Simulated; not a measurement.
We look at the formation energy of TaAg (P4/mmm) from the elements. Reaction: Ta (bcc) + Ag (fcc) → TaAg (P4/mmm). The sign is products less reactants. The value is per atom of the solid.

TaAg (P4/mmm), 2 atoms in the cell; this is a structure built by hand that this text hasn't matched to a measured one, k-point mesh 16×16×12 on the run's own vectors.
```
CELL_PARAMETERS angstrom
      2.83896     0.00000     0.00000
      0.00000     2.83896     0.00000
      0.00000     0.00000     4.37984
ATOMIC_POSITIONS crystal
  Ag 0.00000 0.00000 0.00000
  Ta 0.50000 0.50000 0.50000
```

Ta (bcc, Im-3m), 1 atom in the cell, k-point mesh 26×26×26 on the run's own vectors. Conventional cell: a = b = c = 3.3204 Å, α = β = γ = 90.00°.

Ag (fcc, Fm-3m), 1 atom in the cell, k-point mesh 26×26×26 on the run's own vectors. Conventional cell: a = b = c = 4.148 Å, α = β = γ = 90.00°.

Computed with an electronic-structure code (plane waves, PAW), the program's default PAW set, cutoff 500 eV. The structures are at rest with PBE; other levels are single points on them. Neutral cells; Fermi-Dirac smearing of at most 0.10 eV in the solids, energies taken to zero width. The lattices are those relaxed with PBE, so at other levels the solids can be strained. A dispersion term (D3(BJ), or D4 for r2SCAN) was computed beside these levels and is taken off wherever the name lacks it. Static lattices, no vibrational contributions. Spin-orbit coupling is left out.

Task: What is the computed value (r2SCAN)?

Result: 0.41 eV/atom, for Ta (bcc) + Ag (fcc) → TaAg (P4/mmm).

The program is an electronic-structure code.
